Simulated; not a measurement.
Input:

End structure of the (110) surface of NiAl in its 1x1 cell (cut with top plane Al + Ni, bottom plane Al + Ni), outermost plane spacing 2.05 Å in the ideal cut:

```
CELL_PARAMETERS angstrom
      2.89240     0.00000     0.00000
      0.00000     4.09047     0.00000
      0.00000     0.00000    18.50000
ATOMIC_POSITIONS crystal
  Al 0.50000 0.00000 0.44181
  Ni 0.00000 0.50000 0.44924
  Al 0.50000 0.50000 0.55819
  Ni 0.00000 0.00000 0.55076
```

Slab: 4 atoms, Al2Ni2, 2.0 Å thick at the start (thin: gaps and levels are the slab's own); k 13x9x1, smearing 0.1 eV, dipole-corrected; all atoms relaxed; symmetry of the start imposed; no spin (magnetic order not tried), no spin-orbit, no U.

Task: What is the computed surface energy (mean of both faces) (PBE)?

Result: 1.62 J/m²

Task: Give the work function of the top face at the level PBE.

Result: 4.77 eV
